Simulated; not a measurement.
Total energies of slabs of the (111) face of fcc Ag (7.452 Å² a face), relaxed in the 1x1 cell at growing thickness on one mesh; they count from the potentials' own zero. For a series of one composition E(N) = N·e + 2γA once the faces are apart.

All values below come from PBE (plane waves to 420 eV, PAW).

| slab | atoms N | E (eV) |
|---|---|---|
| 2 atoms | 2 | -15180.418 |
| 3 atoms | 3 | -22770.983 |
| 4 atoms | 4 | -30361.505 |
| 5 atoms | 5 | -37952.086 |
| 6 atoms | 6 | -45542.613 |
| 7 atoms | 7 | -53133.188 |
| 9 atoms | 9 | -68314.280 |
| 11 atoms | 11 | ? |
| 15 atoms | 15 | -113857.594 |

Question: Fit a straight line y = a·x + b by least squares to the 8 complete rows (x: atoms N; y: E (eV)).

Answer: the means are x̄ = 6.3750000 and ȳ = -48389.08338; Σ(x − x̄)² = 119.88 and Σ(x − x̄)(y − ȳ) = -909917.407, so a = -7590.55188 and b = ȳ − a·x̄ = 0.6849. The largest residual is 0.0177. The slope is the bulk energy an atom on this mesh, and γ = b/2A = 0.74 J/m² (1 eV/Å² = 16.02 J/m²); the thickest slab against a separate bulk run gives 0.73 J/m².

Question: What does the line predict for the withheld row, 11 atoms, and what did the calculation give?

Answer: the line gives -83495.386; the calculation gave -83495.384, a miss of 0.002, well inside the fitted rows' scatter (residuals up to 0.0177).
